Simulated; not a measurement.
# Convergence series on a (101) slab of Ga (cut from a parent of space group no. 64; 24 atoms in the cell)

```xyz
24
Lattice="6.2922 0.0000 0.0000 0.0000 7.5220 0.0000 0.0000 0.0000 22.4792" Properties=species:S:1:pos:R:3 pbc="T T T"
Ga     0.7939     6.3508     8.5884
Ga     1.3408     1.1712     9.1259
Ga     5.4698     4.9322     7.0000
Ga     6.0168     2.5898     7.5375
Ga     2.3237     2.5898     7.0000
Ga     2.8707     4.9322     7.5375
Ga     3.9400     1.1712     8.5884
Ga     4.4869     6.3508     9.1259
Ga     4.0264     6.3508    11.7650
Ga     4.5733     1.1712    12.3025
Ga     2.4101     4.9322    10.1767
Ga     2.9571     2.5898    10.7142
Ga     5.5562     2.5898    10.1767
Ga     6.1032     4.9322    10.7142
Ga     0.8803     1.1712    11.7650
Ga     1.4272     6.3508    12.3025
Ga     0.9667     6.3508    14.9417
Ga     1.5137     1.1712    15.4792
Ga     5.6427     4.9322    13.3534
Ga     6.1896     2.5898    13.8909
Ga     2.4966     2.5898    13.3534
Ga     3.0435     4.9322    13.8909
Ga     4.1128     1.1712    14.9417
Ga     4.6598     6.3508    15.4792
```

Computed with PBEsol, PAW files made with PBE (plane waves).

The starting cell comes from a database of computed structures (which also holds hypothetical and non-ambient phases and stackings), without a prior relaxation at this level. The slab is cut from that crystal, and its faces are unrelaxed. Its lattice was rescaled in the plane by a random factor within 2.5 % of one. The slab is a metal, for which the 3 3 1 mesh is still coarse (it stands for a supercell whose shortest in-plane vector is 19 Å).

Held fixed: hamiltonian.xc = pbesol; hamiltonian.pseudopotentials = {kind: paw} (the program's default PAW files); scf.occupations.method = methfessel_paxton; scf.occupations.width = 0.0073 Ry; efield.axis = 3; efield.dipole_correction = true.

ΔF is the free energy per atom less that of the last row (8 7 1).

```json
[
 {"kpoints.mp_grid.grid": "1 1 1", "ΔF (meV/atom)": "-313.5", "largest force (eV/Å)": "0.875", "k-points": "1", "iterations": "11"},
 {"kpoints.mp_grid.grid": "2 1 1", "ΔF (meV/atom)": "68.8", "largest force (eV/Å)": "0.600", "k-points": "2", "iterations": "14"},
 {"kpoints.mp_grid.grid": "2 2 1", "ΔF (meV/atom)": "48.7", "largest force (eV/Å)": "0.610", "k-points": "4", "iterations": "12"},
 {"kpoints.mp_grid.grid": "3 2 1", "ΔF (meV/atom)": "10.2", "largest force (eV/Å)": "0.520", "k-points": "4", "iterations": "11"},
 {"kpoints.mp_grid.grid": "3 3 1", "ΔF (meV/atom)": "-1.67", "largest force (eV/Å)": "0.495", "k-points": "4", "iterations": "10"},
 {"kpoints.mp_grid.grid": "4 3 1", "ΔF (meV/atom)": "2.9", "largest force (eV/Å)": "0.492", "k-points": "6", "iterations": "11"},
 {"kpoints.mp_grid.grid": "4 4 1", "ΔF (meV/atom)": "2.8", "largest force (eV/Å)": "0.557", "k-points": "9", "iterations": "11"},
 {"kpoints.mp_grid.grid": "5 4 1", "ΔF (meV/atom)": "1.79", "largest force (eV/Å)": "0.571", "k-points": "9", "iterations": "11"},
 {"kpoints.mp_grid.grid": "6 5 1", "ΔF (meV/atom)": "0.98", "largest force (eV/Å)": "0.522", "k-points": "12", "iterations": "10"},
 {"kpoints.mp_grid.grid": "7 6 1", "ΔF (meV/atom)": "-0.76", "largest force (eV/Å)": "0.524", "k-points": "16", "iterations": "10"},
 {"kpoints.mp_grid.grid": "8 7 1", "ΔF (meV/atom)": "0.00", "largest force (eV/Å)": "0.536", "k-points": "20", "iterations": "10"}
]
```

Left out of this page: 2 runs of the series stopped by limits of time or memory.

Keys are those of the program.
